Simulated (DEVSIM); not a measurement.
System: TiN/Si3N4/p-Ge capacitor, at 300 K.

| layer (left to right) | material | thickness (nm) | Na (cm⁻³) |
|---|---|---|---|
| 1 | Si3N4 | 2.10 | - |
| 2 | Ge | 14000 | 1.9e15 |

Metal gate on the left, work function 4.7 eV. Fixed charge at the semiconductor interface 0 cm⁻² (in units of +e); no interface traps.

Constants are typed, rounded textbook-type inputs, not results; the design itself was drawn at random and stands for no fabricated device. Values at 300 K.

| parameter | Si3N4 | Ge |
|---|---|---|
| gap (eV) | 5.1 | 0.664 |
| affinity (eV) | 2.1 | 4 |
| permittivity | 7.5 | 16 |
| Nc (cm⁻³) | - | 1.04e19 |
| Nv (cm⁻³) | - | 6e18 |

DEVSIM, 1D Poisson equation in equilibrium, Boltzmann statistics, complete ionisation; no quantum confinement or tunnelling. Metal contacts follow the ideal Schottky-Mott rule: no Fermi-level pinning, no interface dipoles.

The interface trap density was swept, all else fixed.

```csv
interface trap density (cm^-2 eV^-1),flat-band voltage (V),minimum of the low-frequency capacitance (μF/cm²)
0,0.24,0.0421
1e10,0.24,0.0437
1e11,0.24,0.0576
3e11,0.24,0.0881
1e12,0.23,0.190
2e12,0.22,0.325
```

From the first row to the last the flat-band voltage goes from 0.24 to 0.22. From the first row to the last the minimum of the low-frequency capacitance goes from 0.0421 to 0.325.
